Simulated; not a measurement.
## H interstitial started at a bond centre (silicon host)

All values below come from PBE, PAW (plane waves to 420 eV). The supercell holds 64 host sites (2×2×2 repeats of the unit cell), with a 2×2×2 shifted k-point sampling for the final energies. Site at the start: bond centre of Si and Si, 2.37 Å. Energies of charged states are corrected for periodic images (point charge plus alignment at distant sites). Dielectric constants: PBE linear response of the host. Host gap at this level: 0.61 eV. Finite-size and sampling errors can reach tenths of an eV here. PBE underestimates the host's gap, which shifts levels and can delocalise carriers. Spin–orbit coupling is left out. Each state is the lowest found from its start.

Formation energies E_f are given with the Fermi level at the valence-band maximum. Chemical conditions: host crystal and elements as references (Δμ(H) = 0.00 eV; H taken from its element, since no compound that bounds it was computed at this level; only phases computed here count, gases as isolated molecules at 0 K). Reference phases: H: H2 molecule in a box.

The name describes the start; the neighbours show where the added atom ended.

```csv
charge,moment (μB),point group,largest move off a lattice site (Å),neighbours of the added atom at the end (Å),image correction with alignment (eV),"E_f, host crystal and elements as references (eV)"
+1,not spin-polarised,near D3d,0.41,"Si 1.60, Si 1.60",0.15,1.06
0†,fractional,–,0.44,"Si 1.62, Si 1.62",0.00,1.57
−1†,not spin-polarised,–,0.46,"Si 1.64, Si 1.64",0.08,–
```

† Not settled in this cell, so no level is given: charge 0: fractional moment; charge −1: carriers not clearly localised, level within 0.1 eV of a band edge or past it.

Point groups are those of the whole cell at tolerances of 0.03 and 0.1 Å ("near" where only the looser one holds); none is given for unsettled states.

No other site or start that was run ended lower by more than 0.1 eV.

Flagged in the runs: a doubtful potential alignment, a strain field that reaches the edge of the cell.
